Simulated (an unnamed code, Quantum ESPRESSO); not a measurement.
One structure in several programs: ZnCoF₆ (R-3, 8 atoms in the cell)

Self-consistent single point, at a second geometry (lattice scaled by 0.98). First geometry:

```
ZnCoF6
1.0
    2.39376     1.38204     4.24566
   -2.39376     1.38204     4.24566
    0.00000    -2.76408     4.24566
Zn Co F
1 1 6
Cartesian
  0.00000   0.00000   6.36850
  0.00000   0.00000   0.00000
 -0.95372   1.31703   5.25328
  0.95372  -1.31702   7.48372
 -0.66372  -1.48445   5.25328
  0.66372   1.48446   7.48372
  1.61744   0.16743   5.25328
 -1.61744  -0.16743   7.48372
```
Moments meant for the start (each program seeds them in its own way; μB, in the order of the atoms Zn Co F F F F F F): 0.0 3.0 0.0 0.0 0.0 0.0 0.0 0.0.

Shared settings, as the unnamed code writes them: kpoints.mp_grid.grid = 4 4 4; scf.occupations.method = fermi_dirac; scf.occupations.width = 0.05 eV. Potentials and cutoffs stand in the table.

| code | model | ΔF from the first geometry (meV/atom) | pressure (GPa) | largest force (eV/Å) | size of the net moment (μB/atom) | cutoff |
|---|---|---|---|---|---|---|
| unnamed code | PBEsol, PAW files made with PBE | 54.8 | 19.79 | 1.190 | 0.12 | default |
| Quantum ESPRESSO | PBEsol, PSlibrary PAW (PBE) pseudopotentials | 57.7 | 20.15 | 1.312 | 0.12 | 55 Ry |

For Quantum ESPRESSO (by 0.5 GPa) the energy change implies a higher mean pressure, against the two pressures, than for the other programs: a sign of finite-basis (Pulay) stress.

On the unnamed code's run: the moments shrank to a small part of their start, a low-spin state that need not be the lowest.

The spread over the programs that give each value: ΔF from the first geometry within 2.9 meV/atom; pressure within 0.36 GPa; largest force within 0.122 eV/Å; size of the net moment within 0.00 μB/atom.

The unnamed code's pressure is given at a fixed set of plane waves, as the other plane-wave codes print theirs; with its correction for the finite basis it is 20.41 GPa (the shift of 0.62 GPa shows how far the cutoff is from converged).

The shared mesh is coarse (it stands for a supercell whose shortest vector is 19 Å), so the values are not converged in it.

The starting cell comes from a database of computed structures (which also holds hypothetical and non-ambient phases and stackings), without a prior relaxation at this level. Its lattice was rescaled by a random factor within 2.5 % of one. For this run, on top of that: lattice scaled by 0.98.

Keys are those of the unnamed code.
